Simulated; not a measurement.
TiB2 under a change: strain tensor (xx, yy, zz, yz, xz, xy) = (+0.99, +0.44, −0.10, −0.38, +0.07, −0.50) %

Start from TiB2 (space group P6/mmm, No. 191; a = 3.032 Å, c = 3.224 Å). Axes: x lies along a and z along c of the hexagonal cell.

It is then changed as follows: the symmetric strain tensor [0.0099 -0.0049 0.0007; -0.0049 0.0044 -0.0038; 0.0007 -0.0038 -0.0010]; the atoms relax in the strained cell.

All numbers come from PBE (plane waves to 420 eV, PAW, no spin-orbit coupling). Γ-centred 18×18×14 mesh, Fermi–Dirac width 0.05 eV.

```json
[
 {"quantity": "volume per atom", "base": "8.56 Å³", "changed": "8.67 Å³", "shift": "+0.11 Å³"},
 {"quantity": "space group", "base": "P6/mmm (No. 191)", "changed": "P-1 (No. 2)", "shift": "–"},
 {"quantity": "shortest interatomic distance", "base": "1.751 Å", "changed": "1.759 Å", "shift": "+0.008 Å"},
 {"quantity": "energy relative to the base (free energy F)", "base": "0 meV/atom", "changed": "+3.2 meV/atom", "shift": "+3.2 meV/atom"},
 {"quantity": "pressure (mean of the normal stresses, compression positive)", "base": "0.0 GPa", "changed": "-3.5 GPa", "shift": "-3.5 GPa"},
 {"quantity": "band gap", "base": "zero", "changed": "zero", "shift": "–"},
 {"quantity": "stress (xx, yy, zz, yz, xz, xy; compression positive) (rough)", "base": "–", "changed": "(-6.4, -3.3, -0.9, 1.9, -0.3, 2.8) GPa", "shift": "–"}
]
```

Final structure:

```yaml
crystal:
  lattice:
    - [3.06200, -0.01501, 0.00212]
    - [-1.54400, 2.64484, -0.01091]
    - [0.00226, -0.01209, 3.22114]
  atoms:
    - { symbol: Ti, position: [0.00000, 0.00000, 0.00000] }
    - { symbol: B, position: [0.33351, 0.66650, 0.50002] }
    - { symbol: B, position: [0.66649, 0.33350, 0.49998] }
```

Without a gap, meshes like the base's 18×18×14 leave anisotropic stresses uncertain by several tenths of a GPa, and small strain energies with them. No phonon test of stability was made. All final runs are without spin polarisation.

The program is a code for electronic structure.
